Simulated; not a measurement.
# SnS2: response to strain

The parent structure is SnS2 in the CdI2 type structure (space group P-3m1, No. 164; a = 3.669 Å, c = 5.808 Å; layered, stacked along the Cartesian z axis). Axes: x lies along a and z along c of the hexagonal cell.

Strains are applied to the cell and any free atomic positions relax.

Level of theory: DFT with PBE-D3(BJ), PAW potentials and a 420 eV plane-wave cutoff, no spin-orbit coupling, earlier PAW set.

Candidates:
(a) strain tensor (xx, yy, zz, yz, xz, xy) = (−0.89, −2.30, +1.19, +0.90, −1.93, +0.04) %
(b) isotropic strain +0.35 %
(c) isotropic strain −0.67 %

Notes on the quantities. energy relative to the base: free energy F.

Order them by energy relative to the base, lowest first.

(b) isotropic strain +0.35 % (+0.3 meV/atom), (c) isotropic strain −0.67 % (+1.3 meV/atom), (a) strain tensor (xx, yy, zz, yz, xz, xy) = (−0.89, −2.30, +1.19, +0.90, −1.93, +0.04) % (+7.6 meV/atom)

No phonon test of stability was made.
